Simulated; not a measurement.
## GaN, response to strain

The reference is GaN in the wurtzite structure (space group P6_3mc, No. 186; a = 3.183 Å, c = 5.185 Å). Axes: x lies along a and z along c of the hexagonal cell.

Strains are applied to the cell and any free atomic positions relax.

Computed with DFT with PBEsol, PAW potentials and a 420 eV plane-wave cutoff, spin-orbit coupling left out.

Notes on the quantities. pressure: mean of the normal stresses, compression positive; energy relative to the base: free energy F.

```json
[
 {"case": "base", "electron mass": "0.16 mₑ along c, 0.17 mₑ across (at Γ)", "width of the top valence band": "2.82 eV", "volume per atom": "11.37 Å³", "pressure": "0.00 GPa", "energy relative to the base": "0 meV/atom"},
 {"case": "uniaxial strain ε_zz = −3.00 %", "electron mass": "–", "width of the top valence band": "2.95 eV", "volume per atom": "11.03 Å³", "pressure": "6.13 GPa", "energy relative to the base": "+12 meV/atom"},
 {"case": "uniaxial strain ε_zz = −2.40 %", "electron mass": "0.17 mₑ along z, 0.18 mₑ across (at Γ)", "width of the top valence band": "2.91 eV", "volume per atom": "11.10 Å³", "pressure": "4.83 GPa", "energy relative to the base": "+8.0 meV/atom"},
 {"case": "uniaxial strain ε_zz = −1.80 %", "electron mass": "0.17 mₑ along z, 0.18 mₑ across (at Γ)", "width of the top valence band": "2.88 eV", "volume per atom": "11.17 Å³", "pressure": "3.57 GPa", "energy relative to the base": "+4.4 meV/atom"},
 {"case": "uniaxial strain ε_zz = −1.20 %", "electron mass": "0.16 mₑ along z, 0.18 mₑ across (at Γ)", "width of the top valence band": "2.84 eV", "volume per atom": "11.23 Å³", "pressure": "2.34 GPa", "energy relative to the base": "+2.0 meV/atom"},
 {"case": "uniaxial strain ε_zz = −0.60 %", "electron mass": "0.16 mₑ along z, 0.18 mₑ across (at Γ)", "width of the top valence band": "2.82 eV", "volume per atom": "11.30 Å³", "pressure": "1.15 GPa", "energy relative to the base": "+0.5 meV/atom"}
]
```

The levels and masses belong to the bands next to the band gap. Effective masses come from finite differences of ±0.01 Å⁻¹. No phonon test of stability was made.
